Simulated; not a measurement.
The starting structures come from a database of crystals and need not be the phases stable at ambient conditions.

 Where the default PAW files enter, the runs use the earlier of the program's two default sets.

Input:

```yaml
crystal:
  lattice:
    - [4.83262, 0.00000, 0.00000]
    - [0.00000, 7.65129, 0.00000]
    - [0.00000, 0.00000, 4.83262]
  atoms:
    - { symbol: Te, position: [0.02773, 0.50000, 0.97227] }
    - { symbol: Te, position: [0.52773, 0.25000, 0.52773] }
    - { symbol: Te, position: [0.97227, 0.00000, 0.02773] }
    - { symbol: Te, position: [0.47227, 0.75000, 0.47227] }
    - { symbol: O, position: [0.13926, 0.68488, 0.73979] }
    - { symbol: O, position: [0.76021, 0.43488, 0.63926] }
    - { symbol: O, position: [0.86074, 0.18488, 0.26021] }
    - { symbol: O, position: [0.23979, 0.93488, 0.36074] }
    - { symbol: O, position: [0.36074, 0.56512, 0.23979] }
    - { symbol: O, position: [0.73979, 0.81512, 0.13926] }
    - { symbol: O, position: [0.63926, 0.06512, 0.76021] }
    - { symbol: O, position: [0.26021, 0.31512, 0.86074] }
```

Space group of this cell: P4_12_12. The cell is taken as given.

The current runs along the normal of the first two printed vectors, the (100) plane. All runs by the program, plane waves and PAW, without spin-orbit coupling; the base is r2SCAN.

| run | mean pressure (GPa) | gap (eV) | mid-gap κ (1/Å) |
|---|---|---|---|
| base | 0.3 | 3.52 | 0.416 |
| all lengths scaled by 0.98 | 10.7 | 3.76 | 0.437 |
| all lengths scaled by 1.02 | -7.5 | 3.26 | 0.395 |
| lda in place of r2scan | -2.3 | (withheld) | (withheld) |
| lengths across the current scaled by 0.98, ions clamped | 7.3 | 3.68 | 0.425 |
| lengths across the current scaled by 1.02, ions clamped | -5.4 | 3.32 | 0.406 |
| lengths along the current scaled by 0.97, ions clamped | 4.6 | (withheld) | (withheld) |
| lengths along the current scaled by 1.03, ions clamped | -3.4 | (withheld) | (withheld) |
| pbesol in place of r2scan | 1.4 | 3.06 | 0.387 |

### Question
Complete the blanks.

### Answer

- lda in place of r2scan, gap (eV): 3.04
- lda in place of r2scan, mid-gap κ (1/Å): 0.389
- lengths along the current scaled by 0.97, ions clamped, gap (eV): 3.59
- lengths along the current scaled by 0.97, ions clamped, mid-gap κ (1/Å): 0.433
- lengths along the current scaled by 1.03, ions clamped, gap (eV): 3.39
- lengths along the current scaled by 1.03, ions clamped, mid-gap κ (1/Å): 0.399
